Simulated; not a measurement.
Starting geometry of a relaxation of a model of amorphous Si36O75H6, as a machine-learned potential (CHGNet) left it. It is a model cell: composition and starting density were chosen by hand, and all elements were melted together.

```yaml
crystal:
  lattice:
    - [12.02921, 0.00000, 0.00000]
    - [0.00000, 12.02921, 0.00000]
    - [0.00000, 0.00000, 12.02921]
  atoms:
    - { symbol: Si, position: [0.48510, 0.23656, 0.86376] }
    - { symbol: Si, position: [0.60994, 0.06455, 0.46058] }
    - { symbol: Si, position: [0.88913, 0.94441, 0.18158] }
    - { symbol: Si, position: [0.96805, 0.51631, 0.09859] }
    - { symbol: Si, position: [0.39427, 0.02491, 0.56322] }
    - { symbol: Si, position: [0.26816, 0.67085, 0.88133] }
    - { symbol: Si, position: [0.12752, 0.62924, 0.35709] }
    - { symbol: Si, position: [0.79470, 0.18562, 0.12475] }
    - { symbol: Si, position: [0.24199, 0.66545, 0.55851] }
    - { symbol: Si, position: [0.83360, 0.35178, 0.93669] }
    - { symbol: Si, position: [0.23055, 0.03444, 0.35401] }
    - { symbol: Si, position: [0.31607, 0.40642, 0.85708] }
    - { symbol: Si, position: [0.62029, 0.68012, 0.71512] }
    - { symbol: Si, position: [0.89948, 0.25519, 0.34170] }
    - { symbol: Si, position: [0.06904, 0.13141, 0.75391] }
    - { symbol: Si, position: [0.35624, 0.04448, 0.12997] }
    - { symbol: Si, position: [0.44216, 0.57563, 0.13606] }
    - { symbol: Si, position: [0.20392, 0.48891, 0.17115] }
    - { symbol: Si, position: [0.52561, 0.22466, 0.62541] }
    - { symbol: Si, position: [0.15697, 0.28766, 0.34469] }
    - { symbol: Si, position: [0.85240, 0.00637, 0.42477] }
    - { symbol: Si, position: [0.59322, 0.66562, 0.97199] }
    - { symbol: Si, position: [0.83375, 0.42848, 0.50838] }
    - { symbol: Si, position: [0.98392, 0.36998, 0.71693] }
    - { symbol: Si, position: [0.06795, 0.61391, 0.74992] }
    - { symbol: Si, position: [0.97226, 0.98119, 0.66055] }
    - { symbol: Si, position: [0.25647, 0.18160, 0.93273] }
    - { symbol: Si, position: [0.40466, 0.79412, 0.05187] }
    - { symbol: Si, position: [0.25932, 0.45325, 0.45660] }
    - { symbol: Si, position: [0.55318, 0.19000, 0.23445] }
    - { symbol: Si, position: [0.89176, 0.59252, 0.31810] }
    - { symbol: Si, position: [0.85917, 0.76103, 0.75290] }
    - { symbol: Si, position: [0.39832, 0.80730, 0.68875] }
    - { symbol: Si, position: [0.59457, 0.46270, 0.56722] }
    - { symbol: Si, position: [0.81210, 0.70681, 0.12163] }
    - { symbol: Si, position: [0.49311, 0.43565, 0.33317] }
    - { symbol: O, position: [0.56121, 0.21947, 0.97276] }
    - { symbol: O, position: [0.13794, 0.50835, 0.41837] }
    - { symbol: O, position: [0.18929, 0.60714, 0.23995] }
    - { symbol: O, position: [0.29473, 0.02204, 0.47209] }
    - { symbol: O, position: [0.29153, 0.53714, 0.55824] }
    - { symbol: O, position: [0.62120, 0.17230, 0.54376] }
    - { symbol: O, position: [0.22302, 0.32308, 0.46064] }
    - { symbol: O, position: [0.92270, 0.64261, 0.07106] }
    - { symbol: O, position: [0.51513, 0.56581, 0.02158] }
    - { symbol: O, position: [0.39492, 0.92712, 0.07167] }
    - { symbol: O, position: [0.70218, 0.67464, 0.05110] }
    - { symbol: O, position: [0.02131, 0.94719, 0.15481] }
    - { symbol: O, position: [0.26748, 0.11295, 0.05103] }
    - { symbol: O, position: [0.13412, 0.66370, 0.64135] }
    - { symbol: O, position: [0.87381, 0.25709, 0.20933] }
    - { symbol: O, position: [0.72348, 0.99290, 0.46310] }
    - { symbol: O, position: [0.19223, 0.37031, 0.23993] }
    - { symbol: O, position: [0.24748, 0.31916, 0.94313] }
    - { symbol: O, position: [0.85110, 0.54383, 0.43751] }
    - { symbol: O, position: [0.12250, 0.95084, 0.35943] }
    - { symbol: O, position: [0.81990, 0.23100, 0.99846] }
    - { symbol: O, position: [0.37588, 0.94037, 0.66935] }
    - { symbol: O, position: [0.72527, 0.43471, 0.58760] }
    - { symbol: O, position: [0.06080, 0.25860, 0.70552] }
    - { symbol: O, position: [0.27533, 0.38108, 0.73080] }
    - { symbol: O, position: [0.82501, 0.05422, 0.13326] }
    - { symbol: O, position: [0.81575, 0.79914, 0.87529] }
    - { symbol: O, position: [0.58338, 0.10613, 0.33576] }
    - { symbol: O, position: [0.62510, 0.63262, 0.84383] }
    - { symbol: O, position: [0.83090, 0.84004, 0.11602] }
    - { symbol: O, position: [0.57555, 0.47322, 0.43360] }
    - { symbol: O, position: [0.93466, 0.49571, 0.23061] }
    - { symbol: O, position: [0.10453, 0.02878, 0.66510] }
    - { symbol: O, position: [0.93407, 0.40020, 0.59475] }
    - { symbol: O, position: [0.51791, 0.52371, 0.23435] }
    - { symbol: O, position: [0.51060, 0.30872, 0.28766] }
    - { symbol: O, position: [0.51723, 0.77927, 0.97436] }
    - { symbol: O, position: [0.06561, 0.47641, 0.74929] }
    - { symbol: O, position: [0.13395, 0.66408, 0.85745] }
    - { symbol: O, position: [0.81641, 0.33322, 0.41423] }
    - { symbol: O, position: [0.66723, 0.20866, 0.16419] }
    - { symbol: O, position: [0.51587, 0.35911, 0.60621] }
    - { symbol: O, position: [0.79836, 0.66629, 0.25255] }
    - { symbol: O, position: [0.36489, 0.45746, 0.37200] }
    - { symbol: O, position: [0.45756, 0.12930, 0.16063] }
    - { symbol: O, position: [0.92779, 0.98334, 0.53399] }
    - { symbol: O, position: [0.87117, 0.92701, 0.31667] }
    - { symbol: O, position: [0.29207, 0.73982, 0.99544] }
    - { symbol: O, position: [0.41007, 0.15528, 0.60069] }
    - { symbol: O, position: [0.70605, 0.39747, 0.92665] }
    - { symbol: O, position: [0.14777, 0.13324, 0.86430] }
    - { symbol: O, position: [0.37325, 0.15745, 0.86606] }
    - { symbol: O, position: [0.93824, 0.65017, 0.75276] }
    - { symbol: O, position: [0.32980, 0.74988, 0.78982] }
    - { symbol: O, position: [0.50961, 0.98387, 0.50278] }
    - { symbol: O, position: [0.88221, 0.13121, 0.38761] }
    - { symbol: O, position: [0.32906, 0.50025, 0.12071] }
    - { symbol: O, position: [0.89117, 0.34836, 0.81324] }
    - { symbol: O, position: [0.19556, 0.71431, 0.43802] }
    - { symbol: O, position: [0.93980, 0.85731, 0.70147] }
    - { symbol: O, position: [0.44570, 0.36782, 0.86004] }
    - { symbol: O, position: [0.74506, 0.72799, 0.68444] }
    - { symbol: O, position: [0.90757, 0.43128, 0.01553] }
    - { symbol: O, position: [0.00027, 0.67146, 0.34513] }
    - { symbol: O, position: [0.30859, 0.54074, 0.88343] }
    - { symbol: O, position: [0.55869, 0.20406, 0.75432] }
    - { symbol: O, position: [0.42145, 0.71001, 0.16006] }
    - { symbol: O, position: [0.57568, 0.57946, 0.63447] }
    - { symbol: O, position: [0.34707, 0.74566, 0.57966] }
    - { symbol: O, position: [0.93803, 0.07811, 0.75665] }
    - { symbol: O, position: [0.18812, 0.15910, 0.32418] }
    - { symbol: O, position: [0.02486, 0.29694, 0.36412] }
    - { symbol: O, position: [0.10150, 0.49612, 0.08136] }
    - { symbol: O, position: [0.53067, 0.78160, 0.70295] }
    - { symbol: O, position: [0.30424, 0.00019, 0.24670] }
    - { symbol: H, position: [0.61415, 0.28135, 0.97860] }
    - { symbol: H, position: [0.20208, 0.41046, 0.71245] }
    - { symbol: H, position: [0.06762, 0.94177, 0.22266] }
    - { symbol: H, position: [0.68678, 0.46215, 0.88196] }
    - { symbol: H, position: [0.86486, 0.83720, 0.92683] }
    - { symbol: H, position: [0.13637, 0.87873, 0.39433] }
```

Calculation: PBE, scalar-relativistic without spin-orbit coupling (plane waves to 420 eV, PAW). Sampling: the zone centre alone; Fermi-Dirac width 0.02 eV; no spin polarisation. The cell may change its shape at fixed volume.

Cut-offs for bonds: Si-Si 2.60 Å, Si-O 1.90 Å, Si-H 1.70 Å, O-O 1.58 Å, O-H 1.22 Å, H-H 0.90 Å. Two cations that share two anions don't count as bonded, nor two that share one unless they lie closer than Si-Si 2.38 Å.

**Question.** What does the relaxation do?

**Answer.** The energy falls by 6 meV/atom in 24 steps, and the largest force component goes from 0.46 to 0.027 eV/Å. Self-consistency was reached. Stress components of up to 0.2 GPa stay. Mean coordination at one set of cut-offs (metal atoms count anions alone where O, N, F or Cl are present): Si 4.00 to 4.00, O 2.00 to 2.00, H 1.00 to 1.00.

**Question.** Which 12 atoms move most, and how (Å, apart from the cell's own change and a common shift)?

**Answer.** 
```csv
atom,dx,dy,dz
H112,-0.33,-0.73,0.48
H113,0.20,-0.73,0.03
O37,-0.08,-0.59,-0.13
O48,-0.33,0.41,0.18
O62,-0.43,0.05,0.21
H114,-0.29,0.21,0.09
O77,-0.20,0.27,-0.11
Si3,-0.29,0.09,0.15
O64,0.29,0.12,0.01
O83,-0.26,-0.12,0.10
O97,0.06,-0.10,0.22
O86,0.05,-0.01,-0.25
```
